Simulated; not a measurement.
Structure of amorphous Hf₁₈O₃₆H (periodic cell):

```
CELL_PARAMETERS angstrom
      8.77120     0.00000     0.00000
      0.00000     8.77120     0.00000
      0.00000     0.00000     8.77120
ATOMIC_POSITIONS crystal
  Hf 0.49033 0.03073 0.48157
  Hf 0.87905 0.60706 0.76203
  Hf 0.73647 0.18055 0.13516
  Hf 0.76702 0.98284 0.79322
  Hf 0.27918 0.77517 0.30406
  Hf 0.92391 0.52492 0.17615
  Hf 0.40389 0.00458 0.03764
  Hf 0.10496 0.29000 0.50706
  Hf 0.43263 0.38751 0.25594
  Hf 0.00753 0.27406 0.89037
  Hf 0.25607 0.61500 0.91868
  Hf 0.40655 0.28794 0.71329
  Hf 0.13387 0.89140 0.65081
  Hf 0.65799 0.73012 0.03581
  Hf 0.75594 0.31332 0.49587
  Hf 0.52530 0.66657 0.59277
  Hf 0.05525 0.91384 0.03597
  Hf 0.84547 0.91161 0.39222
  O  0.88918 0.84813 0.62599
  O  0.04186 0.50855 0.94148
  O  0.27953 0.11565 0.57565
  O  0.41337 0.53282 0.75533
  O  0.69623 0.38909 0.26905
  O  0.78987 0.18658 0.90577
  O  0.68936 0.09296 0.35042
  O  0.66366 0.11795 0.63676
  O  0.50192 0.20562 0.12927
  O  0.94312 0.13794 0.48385
  O  0.79138 0.72051 0.23082
  O  0.44163 0.11937 0.84515
  O  0.71245 0.53300 0.59126
  O  0.18820 0.33159 0.73573
  O  0.23514 0.30094 0.32201
  O  0.35220 0.83335 0.55751
  O  0.42906 0.75186 0.08049
  O  0.50422 0.30106 0.49534
  O  0.18059 0.13447 0.04518
  O  0.63399 0.76969 0.78697
  O  0.63184 0.84049 0.47382
  O  0.10540 0.66802 0.71180
  O  0.96407 0.44748 0.39633
  O  0.41475 0.59638 0.38211
  O  0.39097 0.97534 0.28115
  O  0.64455 0.96507 0.02065
  O  0.11272 0.69814 0.14534
  O  0.01550 0.03873 0.81106
  O  0.24412 0.86093 0.88513
  O  0.91084 0.00828 0.18167
  O  0.34440 0.46858 0.06504
  O  0.08828 0.85443 0.41397
  O  0.91251 0.36896 0.69035
  O  0.75667 0.53504 0.97036
  O  0.93965 0.30383 0.11644
  O  0.88462 0.79700 0.92786
  H  0.17679 0.18908 0.14481
```

Methods: PBE, scalar-relativistic without spin-orbit coupling; r2SCAN, scalar-relativistic without spin-orbit coupling; HSE06, scalar-relativistic without spin-orbit coupling. Neutral PBE cell, which sets geometry, pressure and energy: sampling: a 2×2×2 Γ-centred mesh; Fermi-Dirac width 0.02 eV; collinear spin, started from a total moment of 1 μB. The usual formal charges leave 1 electrons over, so the level spacing at the Fermi energy parts defect or band states and needn't be the band gap. In the spin-polarised cell the level spacing at the Fermi energy can part levels of unlike spin. Exact exchange is cut at the faces of this 9 Å cell, which leaves hybrid gaps a finite-size error.

Preparation: random packing, a CHGNet melt and quench, and a DFT relaxation. O atoms were pushed apart during the dynamics, to hinder bonds among them. The hot cell started wider than the set density and was brought back towards it in steps. It is the lowest in DFT energy of 2 quenches. It is a model cell: composition and starting density were chosen by hand, and all elements were melted together. No dispersion term was used. Cooling ran many orders faster than in experiment, which tends to leave more defects and strain. Values belong to this one cell and scatter from quench to quench. The volume was free in the relaxation, at fixed shape. Cycles of charging lowered its energy after that relaxation.

Give the pressure, the energy against reference phases and the spacing of the highest filled and lowest empty levels.


Pressure on a 2×2×2 Γ-centred mesh: -0.84 GPa
Largest force and stress component on that mesh (the relaxation ran on the zone centre alone): 0.12 eV/Å and 2.1 GPa
Energy relative to HfO2 (P2_1/c) + H2 gas (lowest mix at this level among the phases computed, not always the ambient ones): 0.203 eV/atom
Level spacing at the Fermi energy on a 2×2×2 Γ-centred mesh (PBE): 0.87 eV
Level spacing at the Fermi energy at the zone centre (PBE): 0.95 eV
Level spacing at the Fermi energy at the zone centre (r2SCAN): 1.34 eV
Level spacing at the Fermi energy at the zone centre (HSE06): 1.96 eV
Distance between the nearest levels spread over more than a fifth of the atoms or a third of the atoms of their main element (six at least) (PBE, zone centre): 0.95 eV
Net moment: 1.00 μB

At PBE and the zone centre, how localised are the states just below and above the Fermi level (participation number: the atoms over which a state spreads)?

The highest filled state is spread over 8.7 atoms' worth, largest on Hf17, with weights by element (charge in smoothed Voronoi cells) Hf 0.60, O 0.39, H 0.01. The lowest empty state is spread over 10.3 atoms' worth, largest on Hf17, with weights by element (charge in smoothed Voronoi cells) Hf 0.63, O 0.36, H 0.01.

Bonds are counted up to Hf-Hf 3.34 Å, Hf-O 2.66 Å, Hf-H 2.27 Å, O-O 1.58 Å, O-H 1.16 Å, H-H 0.90 Å. Two cations that share two anions don't count as bonded, nor two that share one unless they lie closer than Hf-Hf 3.25 Å.

Added carriers, by PBE, scalar-relativistic without spin-orbit coupling on the zone centre alone. Charged cells keep the cell fixed and stand in a uniform background, with no image correction, at a width of 0.01 eV; where the count is odd the moment is locked at 1 μB, unless the neutral cell bore moments. Each starts from the undistorted neutral geometry alone. PBE's self-interaction favours spread-out carriers, so it can miss traps that a hybrid finds.

What happens at PBE when the cell takes an extra electron and the atoms relax?

Relaxation lowers the charged cell by 0.38 eV. The largest moves are O43 0.11 Å, Hf5 0.11 Å, Hf7 0.07 Å, O35 0.07 Å. No bond crosses its cut-off with a change of over 0.15 Å (metal-metal contacts aside). Made neutral again at that geometry, the cell lies +0.46 eV from the neutral start.

What happens at PBE when the cell takes a hole and the atoms relax?

Relaxation lowers the charged cell by 0.82 eV. The largest moves are O45 0.21 Å, O43 0.18 Å, Hf5 0.13 Å, Hf6 0.12 Å. No bond crosses its cut-off with a change of over 0.15 Å (metal-metal contacts aside). Made neutral again at that geometry, the cell lies +0.66 eV from the neutral start.

Ahead of the cycles of charging, a PBE run started with 1 μB on atoms that lack a bond or may hold spare charge kept moments, at no lower energy.
